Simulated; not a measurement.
A working input for CaNiN (P4_2/mmc, 6 atoms in the cell) (DFT, PBEsol, plane waves, default PAW files made with PBE):

Input:
```yaml
crystal:
  lattice:
    - [3.66755800, 0.00000000, 0.00000000]
    - [0.00000000, 3.66755800, 0.00000000]
    - [0.00000000, 0.00000000, 7.17923200]
  atoms:
    - { symbol: Ca, position: [0.00000000, 0.00000000, 0.25000000] }
    - { symbol: Ca, position: [0.00000000, 0.00000000, 0.75000000] }
    - { symbol: Ni, position: [0.50000000, 0.50000000, 0.00000000], spin: 2.0 }
    - { symbol: Ni, position: [0.50000000, 0.50000000, 0.50000000], spin: 2.0 }
    - { symbol: N, position: [0.00000000, 0.50000000, 0.00000000] }
    - { symbol: N, position: [0.50000000, 0.00000000, 0.50000000] }
kpoints:
  mp_grid: { grid: [5, 5, 3] }
hamiltonian:
  xc: pbesol
  pseudopotentials: { kind: paw }
magnetization:
  spin_polarized: true
scf:
  occupations: { method: gaussian, width: 0.272 }
output:
  forces: true
  eigenvalues: true
  stress: true
```

The run converged in 16 iterations: free energy E − TS (on the zero of these files) -15958.4259 eV; Fermi level (on the code's own zero) 9.36 eV; pressure -11.49 GPa; size of the cell's spin moment 0.30 μB. Each of these slips is then made, one at a time:

(1)
```diff
-    - [3.66755800, 0.00000000, 0.00000000]
-    - [0.00000000, 3.66755800, 0.00000000]
-    - [0.00000000, 0.00000000, 7.17923200]
+    - [1.94078800, 0.00000000, 0.00000000]
+    - [0.00000000, 1.94078800, 0.00000000]
+    - [0.00000000, 0.00000000, 3.79908600]
```

(2)
fractional positions typed under position_ang

Predict the outcome of each change.


(1) Cell lengths in the wrong unit (bohr against Å). The run ended without a result after 14 iterations.
```
refused after 14 iterations: one_centre_occupation = 2.21e0 (threshold 2.00e0); read on the Ni atom at site 2 (counted from 0), in its partial waves of l = 1. The loop had accepted its state. The figure is how many electrons the atom's PAW partial-wave expansion lays in one spin orbital inside its sphere. Of a state that the partial waves describe, [...]
```

(2) Fractional and Cartesian coordinates mixed up. The run ended without a result after 21 iterations.
```
refused after 21 iterations: one_centre_occupation = 4.15e0 (threshold 2.00e0); read on the Ni atom at site 3 (counted from 0), in its partial waves of l = 1. The loop had accepted its state. The figure is how many electrons the atom's PAW partial-wave expansion lays in one spin orbital inside its sphere. Of a state that the partial waves describe, [...]
```

The starting cell comes from a database of published, mostly measured structures (it also holds non-ambient and calculated ones), without a prior relaxation at this level. Its lattice was rescaled by a random factor within 2.5 % of one. The moments shrank to a small part of their start, a low-spin state that need not be the lowest. The program warned that a starting moment was not kept. In the base run, with a pressure of about -11 GPa the cell is away from its equilibrium volume at this level. The program's pressure includes its estimate of the finite-basis (Pulay) stress. Without a gap this mesh is coarse (it stands for a supercell whose shortest vector is 18 Å).

Left out of this page: 3 runs of the series outside the window shown, repeating another row's setting, or not comparable.
